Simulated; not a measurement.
This concerns the energy of configuration A over configuration B. The value is E(A) − E(B).

Cell A: a slab of AlNi (CsCl type, Pm-3m) cut along (110), 33 atoms, rectangular cell of 5.79 × 8.18 Å (47.4 Å²), symmetry Pmm2 within 0.02 Å, 7.7 Å thick under 16 Å of vacuum, in-plane vectors held at the crystal's; planes from bottom to top: Al4Ni4 × 4 | H; added, foreign or displaced atoms, above the top plane: H bound to 1 Ni at 1.49 Å; spin state with PBE: no moments, k-point mesh 6×5×1.
```
CELL_PARAMETERS angstrom
      5.78678     0.00000     0.00000
      0.00000     8.18375     0.00000
      0.00000     0.00000    23.64113
ATOMIC_POSITIONS crystal
  Al 0.25063 0.25000 0.33507
  Ni 0.00000 0.00024 0.34214
  Al 0.24927 0.00001 0.42447
  Ni 0.00000 0.25000 0.42520
  Al 0.24966 0.25000 0.51119
  Ni 0.00000 0.00171 0.51141
  Al 0.25058 0.99960 0.60091
  Ni 0.00000 0.25000 0.59595
  Al 0.24822 0.75000 0.33572
  Ni 0.00000 0.49976 0.34214
  Al 0.24927 0.49999 0.42447
  Ni 0.00000 0.75000 0.42763
  Al 0.25093 0.75000 0.51231
  Ni 0.00000 0.49829 0.51141
  Al 0.25058 0.50040 0.60091
  Ni 0.00000 0.75000 0.59430
  Al 0.74937 0.25000 0.33507
  Ni 0.50000 0.99972 0.34248
  Al 0.75073 0.00001 0.42447
  Ni 0.50000 0.25000 0.42620
  Al 0.75034 0.25000 0.51119
  Ni 0.50000 0.00055 0.51015
  Al 0.74942 0.99960 0.60091
  Ni 0.50000 0.25000 0.59247
  Al 0.75178 0.75000 0.33572
  Ni 0.50000 0.50028 0.34248
  Al 0.75073 0.49999 0.42447
  Ni 0.50000 0.75000 0.42613
  Al 0.74907 0.75000 0.51231
  Ni 0.50000 0.49945 0.51015
  Al 0.74942 0.50040 0.60091
  Ni 0.50000 0.75000 0.59483
  H  0.00000 0.25000 0.65902
```

Cell B: a slab of AlNi (CsCl type, Pm-3m) cut along (110), 33 atoms, rectangular cell of 5.79 × 8.18 Å (47.4 Å²), symmetry Pm within 0.02 Å, 7.4 Å thick under 15 Å of vacuum, in-plane vectors held at the crystal's; planes from bottom to top: Al4Ni4 × 4 | H; added, foreign or displaced atoms, above the top plane: H bound to 1 Ni at 1.56 Å; spin state with PBE: no moments, k-point mesh 6×5×1.
```
CELL_PARAMETERS angstrom
      5.78678     0.00000     0.00000
      0.00000     8.18375     0.00000
      0.00000     0.00000    22.38333
ATOMIC_POSITIONS crystal
  Al 0.25031 0.24908 0.35299
  Ni 0.00000 0.99952 0.35951
  Al 0.24942 0.99869 0.44652
  Ni 0.00000 0.24872 0.44894
  Al 0.24864 0.24611 0.53963
  Ni 0.00000 0.99525 0.53704
  Al 0.24951 0.99665 0.63275
  Ni 0.00000 0.24688 0.62897
  Al 0.24878 0.74865 0.35296
  Ni 0.00000 0.49911 0.36101
  Al 0.24925 0.49821 0.44753
  Ni 0.00000 0.74908 0.44919
  Al 0.25033 0.74620 0.53926
  Ni 0.00000 0.49381 0.53957
  Al 0.25185 0.49889 0.63363
  Ni 0.00000 0.74627 0.62531
  Al 0.74969 0.24908 0.35299
  Ni 0.50000 0.99841 0.36018
  Al 0.75058 0.99869 0.44652
  Ni 0.50000 0.24820 0.44950
  Al 0.75136 0.24611 0.53963
  Ni 0.50000 0.99765 0.53731
  Al 0.75049 0.99665 0.63275
  Ni 0.50000 0.24835 0.62520
  Al 0.75122 0.74865 0.35296
  Ni 0.50000 0.49885 0.36083
  Al 0.75075 0.49821 0.44753
  Ni 0.50000 0.74884 0.44870
  Al 0.74967 0.74620 0.53926
  Ni 0.50000 0.49643 0.53747
  Al 0.74815 0.49889 0.63363
  Ni 0.50000 0.74891 0.62641
  H  0.00000 0.12076 0.68140
```

All numbers come from an electronic-structure code, plane waves with PAW, the program's default PAW set, cutoff 420 eV, 500 eV for r2SCAN. The structures are at rest with PBE, within the held lattices; other levels are single points on them. Neutral cells; Fermi-Dirac smearing of at most 0.10 eV in the solids, energies taken to zero width. The lattices are those relaxed with PBE, so at other levels the solids can be strained, which adds to the spread. Larger cells are relaxed from a start prepared with the learned potential CHGNet, on a coarser mesh till forces fall under 0.03 eV/Å, which some starts already meet. A dispersion term (D3(BJ), or D4 for r2SCAN) was computed beside these levels and is taken off wherever the name lacks it. The PAW files were made for PBE and serve at the other functionals too. Space groups of crystals are read within 0.01 Å. Static lattices, no vibrational contributions. The structures are the rest points that the relaxations reached, not proven lowest. Values are for these cell sizes. Cell A has symmetry Pmm2 within 0.02 Å and got no random move, so less symmetric positions, which may lie lower, weren't tried. Cell B has symmetry Pm within 0.02 Å and got no random move, so less symmetric positions, which may lie lower, weren't tried.

What is the computed value (PBE)?

0.15 eV for A less B, so B lies lower.

How does the value move with the functional?


```json
[
 {"Level": "r2SCAN", "value (eV)": "0.16", "less PBE": "0.01"}
]
```

The levels shown span only 0.01 eV, too little to tell them apart.
